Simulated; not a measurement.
The starting structures come from a database of crystals and need not be the phases stable at ambient conditions.

By PBEsol, the system below comes out a metal.

Number of open channels a spin (the run has no spin polarisation) at the Fermi level over the two-dimensional zone of LiPt$_{2}$ (Fd-3m, cubic Laves (MgCu2 type), not sure to be the ambient phase, 6 atoms a cell, 16.7 Å³ an atom, -2 GPa at this level), current along the normal of (001), in fractions of the in-plane reciprocal vectors; no spin-orbit coupling.

All values below come from PBEsol (plane waves, PAW).

```
|004440000000004440|
|044440442424404444|
|444442646664624444|
|444446466666464444|
|000269966666996200|
|004649888888894640|
|004466888888866440|
|002666888888866620|
|004666888888866640|
|002666888888866620|
|004466888888866440|
|004649888888894640|
|000269966666996200|
|444446466666464444|
|444442646664624444|
|044440442424404444|
|004440000000004440|
|000440000000004400|
```
Scale: ten equal steps from 0 (start of '0') to 5 (end of '9'), in the order '0123456789'; x runs from -0.500 to 0.444, y from -0.500 (bottom) to 0.444 (top).

Question: The cell's area is 27.21 Å². Estimate the mean number of channels and the conductance per area of one spin.

Answer: Mean 2.11 channels, 23 % of the zone closed; G/A = 3.874 × 10⁻⁵ S × 2.11 / 27.21 Å² = 0.30 × 10¹⁵ S/m².
